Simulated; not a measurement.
**What Te on a Se site, symmetric start does to CdSe**

The parent structure is a 16-atom supercell of CdSe in the zinc blende structure (space group F-43m, No. 216; a = 6.1964 Å) at its relaxed geometry.

The change: one Se atom is replaced by Te, atoms relaxed at fixed cell.

Level of theory: PBE, without spin-orbit coupling, earlier PAW set. k-mesh 4×4×4 (Γ-centred); smearing 0.01 eV (Fermi–Dirac).

| quantity | base | changed | shift |
|---|---|---|---|
| pressure | 0.0 GPa | 1.2 GPa | +1.2 GPa |
| energy gained by relaxation | – | 0.16 eV | – |
| largest displacement of a host atom from its site in the perfect cell | – | 0.11 Å | – |

Final structure:

```
CELL_PARAMETERS angstrom
      0.00000     6.19645     6.19645
      6.19645     0.00000     6.19645
      6.19645     6.19645     0.00000
ATOMIC_POSITIONS crystal
  Te 0.37500 0.37500 0.37500
  Se 0.37384 0.37384 0.87616
  Se 0.37384 0.87616 0.37384
  Se 0.37384 0.87616 0.87616
  Se 0.87616 0.37384 0.37384
  Se 0.87616 0.37384 0.87616
  Se 0.87616 0.87616 0.37384
  Se 0.87500 0.87500 0.87500
  Cd 0.99955 0.99955 0.99955
  Cd 0.99955 0.99955 0.50135
  Cd 0.99955 0.50135 0.99955
  Cd 0.98516 0.50495 0.50495
  Cd 0.50135 0.99955 0.99955
  Cd 0.50495 0.98516 0.50495
  Cd 0.50495 0.50495 0.98516
  Cd 0.50495 0.50495 0.50495
```

In so small a cell the defect repeats every few ångströms: this is an ordered compound, not a dilute defect. The defect started on the symmetric site and kept its symmetry, so it may sit on a saddle. Seeded moments were not kept for Te on a Se site. The defect cell is spin-polarised and ends with 0.0 μB.
